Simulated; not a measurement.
## A computed series for KTaO3: response to strain

The parent structure is KTaO$_{3}$ in the cubic perovskite structure (space group Pm-3m, No. 221).

```xyz
5
Lattice="4.0244 0.0000 0.0000 0.0000 4.0244 0.0000 0.0000 0.0000 4.0244" Properties=species:S:1:pos:R:3 pbc="T T T"
K      0.0000     0.0000     0.0000
Ta     2.0122     2.0122     2.0122
O      2.0122     0.0000     2.0122
O      0.0000     2.0122     2.0122
O      2.0122     2.0122     0.0000
```

Cartesian axes are those of the cell as printed.

Strains are applied to the cell and any free atomic positions relax; under biaxial strain the out-of-plane vector relaxes too.

Calculations: plane-wave PAW DFT at the PBE level (unnamed code 420 eV), no spin-orbit coupling.

Candidates:
(a) biaxial strain +1.00 %, plane normal [111], relaxed out of plane
(b) biaxial strain +1.50 %, plane normal [111], relaxed out of plane
(c) biaxial strain +2.00 %, plane normal [111], relaxed out of plane

Base values:

The band gap is 2.16 eV.

**Question.** Order them by band gap, highest first.

**Answer.** (a) biaxial strain +1.00 %, plane normal [111], relaxed out of plane (2.09 eV), (b) biaxial strain +1.50 %, plane normal [111], relaxed out of plane (2.05 eV), (c) biaxial strain +2.00 %, plane normal [111], relaxed out of plane (2.01 eV)

Spin-orbit coupling, missing from the scalar runs, can matter with Ta. Whether these cells are dynamically stable was not tested.
